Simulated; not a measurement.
# (Ge,Sn): Sn$_{3}$Ge$_{5}$

A 16-atom cell of (Ge,Sn) started in the diamond structure, site fractions Ge 0.625, Sn 0.375, short-range order -0.07 among the nearest mixed sites of the first mixed sublattice (0 is random, a negative value favours unlike neighbours), space group C2 at the end.

The mixing enthalpy is taken against the end members in the diamond type, relaxed in the same cell and mesh.

Methods: PBE (plane waves to 420 eV, PAW); PBE with spin-orbit coupling (plane waves to 420 eV, PAW). Geometries and values that name no level are of the first. Values not marked SOC have no spin–orbit coupling. Its k-point mesh 4×4×4, Fermi–Dirac width 0.01 eV.

* **volume per atom**: 28.64 Å³
* **Ge–Sn bonds (within 1.22 times the sum of covalent radii)**: 2.677 Å on average, from 2.635 to 2.712 (16)
* **Ge–Ge bonds (within 1.22 times the sum of covalent radii)**: 2.571 Å on average, from 2.523 to 2.631 (12)
* **Sn–Sn bonds (within 1.22 times the sum of covalent radii)**: 2.799 Å on average, from 2.793 to 2.805 (4)
* **mixing enthalpy per site of the mixed sublattice**: 61 meV
* **departure of the mean lattice parameter from Vegard's line**: +0.4 %
* **PBE gap over the mesh and listed points off it**: closed or nearly so
* **PBE+SOC gap over the mesh and listed points off it**: closed or nearly so

```xyz
16
Lattice="0.0004 6.0768 6.1177 6.1195 -0.0222 6.1403 6.1192 6.0991 -0.0219" Properties=species:S:1:pos:R:3 pbc="T T T"
Ge     0.0098     0.0005     0.0016
Sn     3.1018     2.9959     0.0524
Ge     3.1020     0.0550     3.0186
Ge     5.9918     3.0392     3.0611
Sn     0.0102     3.0388     3.0603
Ge     3.1019     6.0229     3.1026
Sn     3.1021     3.0823     6.0690
Sn     6.0012     6.0778     6.1198
Ge     1.5364     1.4079     1.5219
Ge     4.6516     4.6131     1.5692
Ge     4.6515     1.4645     4.5523
Sn     7.6642     4.5516     4.4739
Ge     1.5363     4.6695     4.5990
Ge     4.5297     7.5555     4.5092
Ge     4.5301     4.5990     7.7297
Sn     7.6643     7.6034     7.7659
```
